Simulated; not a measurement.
Results of PBEsol (plane waves, PAW) for TlBr (model structure, within 0.1 Å of Fm-3m, No. 225, 6 atoms in the cell).

Settings: plane-wave cutoff 500 eV, 12×12×4 k mesh (along the axes of the cell as run), Fermi–Dirac smearing 0.05 eV, scalar-relativistic PAW data made under PBE.

Cell (relaxed at this level):

```
CELL_PARAMETERS angstrom
      4.63629     0.00000     0.00000
     -2.31815     4.01515     0.00000
      0.00000     0.00000    11.37397
ATOMIC_POSITIONS crystal
  Tl 0.66735 0.00000 0.66667
  Tl 0.00000 0.66735 0.33333
  Tl 0.33265 0.33265 0.00000
  Br 0.66633 0.00000 0.16667
  Br 0.00000 0.66633 0.83333
  Br 0.33367 0.33367 0.50000
```

Question: What does this level give for the band gap?

Answer: 
- band gap = 1.83 eV (on the SCF k mesh)

Spin–orbit coupling is not included; with these elements it can move the gap by several tenths of an eV or more.

Static lattice: no zero-point or thermal effects.

A model structure was made by putting elements into a prototype or built by hand; it is no filed structure, need not be a known phase, and can be a saddle point held by its symmetry.
